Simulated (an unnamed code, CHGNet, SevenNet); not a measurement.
How the equilibrium lattice constant a of LiNbO3 (R-3c, No. 167; start COD 2101178; high-temperature phase) moves with the method

No measured value is used here.

```csv
level (code),value (Å)
CHGNet 0.3.0 (CHGNet),?
SevenNet-0 (SevenNet),5.273
SevenNet-l3i5 (SevenNet),5.271
LDA (unnamed code),5.124
PBEsol (unnamed code),5.182
r²SCAN (unnamed code),5.185
r²SCAN+rVV10 (unnamed code),?
```

**Question.** Fill in the missing entries.

**Answer.** 
- CHGNet 0.3.0 (CHGNet), value (Å): 5.260
- r²SCAN+rVV10 (unnamed code), value (Å): 5.171

CHGNet 0.3.0, SevenNet-0, SevenNet-l3i5, LDA, PBEsol, r²SCAN, r²SCAN+rVV10: the relaxation could not lower the start's symmetry, so the cell can be a saddle point above a distorted one. Cutoffs differ between the levels. The unnamed code's density-functional and Hartree–Fock values are scalar-relativistic unless marked +SOC, with PAW data made under PBE.

Machine-learned potentials (CHGNet 0.3.0, SevenNet-0, SevenNet-l3i5) are trained on DFT data, which may include these solids.
